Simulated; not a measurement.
**Report: zincblende GaP (F-43m), uniaxial stress along [110]**

Cell and atoms are relaxed with PBEsol to each stress (compression positive); bands and masses by r2SCAN with spin-orbit coupling, rigid bands (plane waves, PAW). Strains are changes of length against the unloaded cell.

GaP has the cubic space group F-43m (No. 216), the zinc blende structure, Pearson symbol cF8. Cell: a = 5.438 Å, b = 5.438 Å, c = 5.438 Å, α = 90.00°, β = 90.00°, γ = 90.00°. Ga on 4a is surrounded by 4 P at 2.355 Å (tetrahedral). P on 4d is surrounded by 4 Ga at 2.355 Å (tetrahedral). (Neighbours: up to the widest gap in distance over summed covalent radii, below 1.35, at either atom; cation-cation and far metal-metal contacts left out.)
(The calculation used a cell of 2 atoms; values per cell refer to that cell.)

```tsv
stress (GPa)	strain [110] (%)	strain [1−10] (%)	strain [00−1] (%)	gap (eV)	mean mₑ*
-9.80	8.91	-0.04	-4.16	0.764	0.38
-7.00	5.86	-0.06	-2.67	1.109	0.37
-4.20	3.29	-0.05	-1.47	1.447	0.36
-1.40	1.04	-0.02	-0.45	1.714	0.34
0	0	0	0	1.806	0.34
1.40	-0.99	0.02	0.43	1.723	0.34
4.20	-2.86	0.08	1.22	1.525	0.33
```

[110] is the direction of the load. Masses are conductivity masses at 300 K in electron masses, harmonic means over x, y and z.

Q: From the two loads next to zero, find the Young modulus and the ratio of transverse to axial strain, taking [1−10].

A: Between -1.40 and 1.40 GPa the strain along [110] changes by -2.03 % and that along [1−10] by 0.04 %. The modulus is 2.80/0.0203 = 138 GPa and the ratio of the strains 0.02 (PBEsol, atoms relaxed).

Q: Is the response still linear at the largest tension?

A: The modulus predicts 7.11 % at -9.80 GPa; the table has 8.91 %, so the crystal is softer there.

Q: How fast does the gap move on either side of zero load?

A: Under tension, (1.714 − 1.806) eV over -1.40 GPa = 66 meV/GPa, or about -8.8 eV per unit strain; under compression, (1.723 − 1.806) eV over 1.40 GPa = -59 meV/GPa, or about 8.4 eV per unit strain. The two slopes part by 125 meV/GPa; gaps are resolved to about 0.01 eV, which allows 14 meV/GPa, so they differ, even in sign: the gap has a turning point near zero load.

Masses are those of dilute carriers in rigid bands with one relaxation time, without polarons. Third decimals of gaps are kept for the arithmetic. Every relaxation keeps the zincblende phase (space group Imm2 under this load), so a transition, a distortion that breaks the symmetry or fracture can't show.
